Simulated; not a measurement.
```
CELL_PARAMETERS angstrom
      3.21619     0.00000     0.00000
      0.00000     3.21619     0.00000
      0.00000     0.00000    27.45546
ATOMIC_POSITIONS crystal
  B  0.00000 0.00000 0.99487
  P  0.50000 0.00000 0.03597
  B  0.50000 0.50000 0.07711
  P  0.00000 0.50000 0.11848
  B  0.00000 0.00000 0.15989
  P  0.50000 0.00000 0.20127
  B  0.50000 0.50000 0.24269
  P  0.00000 0.50000 0.28406
  B  0.00000 0.00000 0.32553
  P  0.50000 0.00000 0.36687
  B  0.50000 0.50000 0.40860
  P  0.00000 0.50000 0.44874
  Ga 0.00000 0.00000 0.50820
  N  0.50000 0.00000 0.54954
  Ga 0.50000 0.50000 0.59145
  N  0.00000 0.50000 0.63247
  Ga 0.00000 0.00000 0.67434
  N  0.50000 0.00000 0.71546
  Ga 0.50000 0.50000 0.75720
  N  0.00000 0.50000 0.79843
  Ga 0.00000 0.00000 0.84009
  N  0.50000 0.00000 0.88138
  Ga 0.50000 0.50000 0.92290
  N  0.00000 0.50000 0.96449
```

Methods: PBE (plane waves to 420 eV, PAW); HSE06 (plane waves to 420 eV, PAW). Geometries and values that name no level are of the first. Spin–orbit coupling is left out; PBE gaps are too small against experiment. Its k-point mesh 7×7×1, Fermi–Dirac width 0.01 eV. HSE06 ran on meshes of its own (5×5×1); its edges and gaps are taken over the mesh and over extra points off it, mostly where PBE has its edges.

**Question.** This cell holds two materials in layers. Name them, and give its gap.

**Answer.** A (001) superlattice of 6 double layers of BP and 6 of GaN (both in the zinc blende type), in-plane lattice that of BP; the cell holds B6P6Ga6N6; its two interfaces are unlike, and offsets are their mean (GaN held in this type, which need not be the stable form). The gap is close to zero at both levels. Gaps this small can close between the sampled k-points, so both values are upper limits, and the cell may be a semimetal.
```
Quantity                                                                       Value
--------------------------------------------------------------------  --------------
PBE gap of the superlattice over the mesh and listed points off it     under 0.05 eV
slope of the mean potential energy in BP                              -1.8 MV/cm × e
slope of the mean potential energy in GaN                             +3.8 MV/cm × e
HSE06 gap of the superlattice over the mesh and listed points off it         0.07 eV
```
